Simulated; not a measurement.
Starting structure for the (0001) surface of hcp Co, ferromagnetic, top plane shifted to the other hollow (bottom of the slab: a bare face, its two planes held).

```xyz
6
Lattice="2.4929 0.0000 0.0000 -1.2465 2.1589 0.0000 0.0000 0.0000 27.0000" Properties=species:S:1:pos:R:3 pbc="T T T"
Co     1.2465     0.7196     8.2092
Co     0.0000     1.4393    10.2255
Co     1.2465     0.7196    12.2418
Co     0.0000     1.4393    14.2582
Co     1.2465     0.7196    16.2745
Co     0.0000     0.0000    18.7908
```

The numbers are results of PBE (plane waves to 420 eV, PAW), not measurements.

Model: 6-atom slab, 10.6 Å thick at the start with caps and adatoms (thin: gaps and levels are the slab's own), 17x17x1 mesh, Fermi-Dirac 0.1 eV, dipole correction, 2 atoms held, the rest relaxed; symmetry of the start imposed; spin-polarised, no spin-orbit, no U. Held atoms (counted from 1): 1, 2.

Question: Which atoms move most when this structure relaxes, how far, and what energy is gained?

Answer: the energy falls by 0.45 eV. It is one candidate, not shown to be the stable structure of the face. Moves over a fifth of the largest (Å, atoms counted from 1):

| atom | Δx | Δy | Δz |
|---|---|---|---|
| Co6 | 0.00 | 0.00 | -0.50 |

Path of the relaxation:

```csv
step,E − E_final (eV),largest force component (eV/Å)
1,0.445,1.116
2,0.173,0.958
3,0.031,0.524
4,0.013,0.441
5,0.000,0.024
6,0.000,0.024
7,0.000,0.011
```
